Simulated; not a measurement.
MoSe2 in the 2H-MoS2 type structure (space group P6_3/mmc, No. 194; layered, stacked along the Cartesian z axis)

```cif
data_Mo2Se4
_chemical_formula_sum 'Mo2 Se4'
_space_group_name_H-M_alt 'P 1'
_space_group_IT_number 1
_cell_length_a 3.30492
_cell_length_b 3.30492
_cell_length_c 13.09141
_cell_angle_alpha 90.000
_cell_angle_beta 90.000
_cell_angle_gamma 120.000
loop_
_space_group_symop_operation_xyz
  'x, y, z'
loop_
_atom_site_label
_atom_site_type_symbol
_atom_site_fract_x
_atom_site_fract_y
_atom_site_fract_z
_atom_site_occupancy
Mo1 Mo 0.33333 0.66667 0.25000 1
Mo2 Mo 0.66667 0.33333 0.75000 1
Se1 Se 0.33333 0.66667 0.62343 1
Se2 Se 0.66667 0.33333 0.12343 1
Se3 Se 0.66667 0.33333 0.37657 1
Se4 Se 0.33333 0.66667 0.87657 1
```

The values are results of r2SCAN+rVV10, no spin-orbit coupling, earlier PAW set, not measurements. Γ-centred 11×11×3 mesh, Fermi–Dirac width 0.05 eV.

| Item | Result |
|---|---|
| Volume per atom | 20.64 Å³ |
| Density | 6.81 g/cm³ |
| Band gap | 0.98 eV, indirect, Γ → k = (0.182, 0.182, 0) in the run's primitive reciprocal basis |
| Hole mass | 1.2 mₑ along c, 0.83 mₑ across |
| Total energy | -5307.369 eV/atom (σ→0; compares only within this code and set-up) |

Effective masses come from finite differences of ±0.01 Å⁻¹. No phonon test of stability was made.
